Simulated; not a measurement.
## CoSi (P2_13): the defect H interstitial

These are PBE, PAW (plane waves to 420 eV) values and carry that method's errors. Set-up: 64-site cell; 4×4×4 shifted k-points; start: void with 3Co3Si nearest; no Hubbard U; finite-size errors of tenths of an eV; the relaxation kept the symmetry of the starting site; relaxed from one start, so a lower configuration may exist; flagged in the runs: a host that isn't quite at rest in this cell.

Neighbours after relaxation, in Å: of the H atom: Co 1.67, Co 1.67, Co 1.67, Si 2.10, Si 2.10, Si 2.10, Si 2.33.

The name describes the start; the neighbours show where the added atom ended.

| charge | moment (μB) | point group | largest move off a lattice site (Å) |
|---|---|---|---|
| 0 | not spin-polarised | C3 | 0.09 |

Point groups are those of the whole cell at tolerances of 0.03 and 0.1 Å ("near" where only the looser one holds); none is given for unsettled states.

Flagged in the runs: a host that isn't quite at rest in this cell.
